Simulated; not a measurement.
The work function (top / bottom face where they differ) in a series of structures.

Cell A: a slab of Al (fcc, Fm-3m) cut along (111), 40 atoms, hexagonal cell of 8.57 Å (63.6 Å²), symmetry P3, 10.7 Å thick under 16 Å of vacuum, in-plane vectors held at the crystal's; planes from bottom to top: Al9 × 4 | Sn | H3; added, foreign or displaced atoms, above the top plane: SnH3 bound through Sn to 1 Al at 2.74 Å; spin state with PBE: run without spin, k-point mesh 5×5×1.
```xyz
40
Lattice="8.5725 0.0000 0.0000 4.2862 7.4240 0.0000 0.0000 0.0000 26.2622" Properties=species:S:1:pos:R:3 pbc="T T T"
Al     0.0000     0.0000     8.0401
Al     2.8652     0.0090     7.9812
Al     5.7074     0.0076     7.9831
Al     1.4391     2.4774     7.9831
Al     4.2862     2.4747     7.9197
Al     7.1321     2.4768     7.9812
Al     2.8615     4.9382     7.9812
Al     5.7122     4.9390     7.9831
Al     8.5725     4.9493     8.0198
Al     1.4462     0.8352    10.3339
Al     4.2855     0.8395    10.3007
Al     7.1261     0.8349    10.3339
Al     2.8705     3.2929    10.3007
Al     5.7027     3.2916    10.3007
Al     8.5724     3.2928    10.3278
Al     4.2864     5.7539    10.3339
Al     7.1380     5.7777    10.3278
Al    10.0071     5.7775    10.3278
Al     8.5733     1.6397    12.6069
Al     2.8805     1.6629    12.6228
Al     5.6921     1.6631    12.6228
Al    10.0094     4.1208    12.5890
Al     4.2861     4.0980    12.6228
Al     7.1365     4.1192    12.5890
Al    11.4383     6.6049    12.6069
Al     5.7058     6.6034    12.6069
Al     8.5716     6.6080    12.5890
Al     0.0000     0.0000    14.9350
Al     2.8550    -0.0093    14.9215
Al     5.7135    -0.0038    14.9223
Al     1.4262     2.4778    14.9223
Al     4.2862     2.4747    15.1765
Al     7.1531     2.4771    14.9215
Al     2.8507     4.9562    14.9215
Al     5.7190     4.9500    14.9223
Al     8.5725     4.9493    14.9168
Sn     4.2862     2.4747    17.9134
H      5.8898     2.4468    18.5770
H      3.5086     3.8773    18.5770
H      3.4603     1.0999    18.5770
```

Cell B: a slab of Al (fcc, Fm-3m) cut along (111), 40 atoms, hexagonal cell of 8.57 Å (63.6 Å²), symmetry P3, 10.4 Å thick under 16 Å of vacuum, in-plane vectors held at the crystal's; planes from bottom to top: Al9 × 4 | Sn | H3; added, foreign or displaced atoms, above the top plane: SnH3 bound through Sn to 3 Al at 3.12 Å; spin state with PBE: run without spin, k-point mesh 5×5×1.
```yaml
crystal:
  lattice:
    - [8.57249, 0.00000, 0.00000]
    - [4.28625, 7.42399, 0.00000]
    - [0.00000, 0.00000, 25.96289]
  atoms:
    - { symbol: Al, position: [0.99965, 0.99953, 0.30832] }
    - { symbol: Al, position: [0.33416, 0.99965, 0.30832] }
    - { symbol: Al, position: [0.66592, 0.00147, 0.30739] }
    - { symbol: Al, position: [0.99953, 0.33416, 0.30832] }
    - { symbol: Al, position: [0.33416, 0.33364, 0.30541] }
    - { symbol: Al, position: [0.66553, 0.33416, 0.30541] }
    - { symbol: Al, position: [0.00147, 0.66594, 0.30739] }
    - { symbol: Al, position: [0.33364, 0.66553, 0.30541] }
    - { symbol: Al, position: [0.66594, 0.66592, 0.30739] }
    - { symbol: Al, position: [0.11111, 0.11111, 0.39843] }
    - { symbol: Al, position: [0.44524, 0.11320, 0.39704] }
    - { symbol: Al, position: [0.77509, 0.11295, 0.39712] }
    - { symbol: Al, position: [0.11295, 0.44529, 0.39712] }
    - { symbol: Al, position: [0.44444, 0.44444, 0.39666] }
    - { symbol: Al, position: [0.77488, 0.44524, 0.39704] }
    - { symbol: Al, position: [0.11320, 0.77488, 0.39704] }
    - { symbol: Al, position: [0.44529, 0.77509, 0.39712] }
    - { symbol: Al, position: [0.77778, 0.77778, 0.39788] }
    - { symbol: Al, position: [0.88721, 0.22290, 0.48522] }
    - { symbol: Al, position: [0.22290, 0.22323, 0.48522] }
    - { symbol: Al, position: [0.55374, 0.22564, 0.48629] }
    - { symbol: Al, position: [0.88906, 0.55507, 0.48535] }
    - { symbol: Al, position: [0.22564, 0.55395, 0.48629] }
    - { symbol: Al, position: [0.55395, 0.55374, 0.48629] }
    - { symbol: Al, position: [0.88920, 0.88906, 0.48535] }
    - { symbol: Al, position: [0.22323, 0.88721, 0.48522] }
    - { symbol: Al, position: [0.55507, 0.88920, 0.48535] }
    - { symbol: Al, position: [0.00093, 0.99975, 0.57512] }
    - { symbol: Al, position: [0.33265, 0.00093, 0.57512] }
    - { symbol: Al, position: [0.66644, 0.00025, 0.57500] }
    - { symbol: Al, position: [0.99975, 0.33265, 0.57512] }
    - { symbol: Al, position: [0.33180, 0.33288, 0.57737] }
    - { symbol: Al, position: [0.66865, 0.33180, 0.57737] }
    - { symbol: Al, position: [0.00025, 0.66664, 0.57500] }
    - { symbol: Al, position: [0.33288, 0.66865, 0.57737] }
    - { symbol: Al, position: [0.66664, 0.66644, 0.57500] }
    - { symbol: Sn, position: [0.44444, 0.44444, 0.67914] }
    - { symbol: H, position: [0.62974, 0.44560, 0.70603] }
    - { symbol: H, position: [0.25799, 0.62974, 0.70603] }
    - { symbol: H, position: [0.44560, 0.25799, 0.70603] }
```

Plane-wave PAW calculations with the program, its default PAW set, cutoff 420 eV. The structures are at rest with PBE, within the held lattices. Neutral cells; Fermi-Dirac smearing of at most 0.10 eV in the solids, energies taken to zero width. Larger cells are relaxed from a start prepared with the learned potential CHGNet, on a coarser mesh till forces fall under 0.03 eV/Å, which some starts already meet. The structures are the rest points that the relaxations reached, not proven lowest. The runs are scalar-relativistic, without spin-orbit coupling. No correction for cell size. A dispersion term ran beside these levels; it doesn't touch the electrons. Vacuum level less Fermi level; the slabs are metallic.

Q: Predict the work function (top / bottom face where they differ) (eV) of each cell with PBE.

A: 
```json
[
 {"system": "A", "PBE": "4.61 / 3.98"},
 {"system": "B", "PBE": "4.45 / 4.00"}
]
```

With PBE the top face's value of A exceeds that of B by 0.16 eV.
